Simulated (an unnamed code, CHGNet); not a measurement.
## Fluorite CoSi₂: properties by level of theory

Reference values: lattice constant a 5.365 Å (measured, room temperature, not corrected to a static lattice; as tabulated in Hegde and Bowen (2014), arXiv:1405.1317); formation enthalpy -0.362 ± 0.01 eV/atom (measured, 298 K, copied from a table, unchecked, no zero-point or thermal correction; as tabulated in Wang et al. (2021), doi:10.1038/s41598-021-94550-5).

```
level (code)           equilibrium lattice constant a (Å)  enthalpy of formation (eV/atom)
---------------------  ----------------------------------  -------------------------------
CHGNet 0.3.0 (CHGNet)                               5.363                           -0.543
PBE-D3(BJ) (unnamed code)                                 5.304                                …
r²SCAN (unnamed code)                                         …                           -0.411
HSE06 (unnamed code)                                          …                                …
```

Complete the blanks.


- PBE-D3(BJ) (unnamed code), enthalpy of formation (eV/atom): -0.568
- r²SCAN (unnamed code), equilibrium lattice constant a (Å): 5.315
- HSE06 (unnamed code), equilibrium lattice constant a (Å): 5.296
- HSE06 (unnamed code), enthalpy of formation (eV/atom): -0.359

Differences from the reference values (errors of the level alone only where the reference is corrected to a static lattice):

```csv
level,lattice constant a (%),formation enthalpy (eV/atom)
CHGNet 0.3.0,-0.04,-0.181
PBE-D3(BJ),-1.14,-0.206
r²SCAN,-0.93,-0.049
HSE06,-1.29,+0.003
```

Nearest: lattice constant a, not ranked (reference at room or unstated temperature); formation enthalpy, not ranked (one source).

Machine-learned potentials (CHGNet 0.3.0) are trained on DFT data, which may include these solids.

Caveats: hybrids on metals are sensitive to the k mesh and can open a false gap (HSE06); the energies of CHGNet 0.3.0 hold corrections fitted to measured formation enthalpies (CHGNet 0.3.0). The unnamed code's density-functional and Hartree–Fock values are scalar-relativistic unless marked +SOC, with PAW data made under PBE.

The crystal itself was run without spin with PBE-D3(BJ), r²SCAN, HSE06.

Differences are worked out from the printed values.

The computed numbers hold no vibrational or temperature effects.
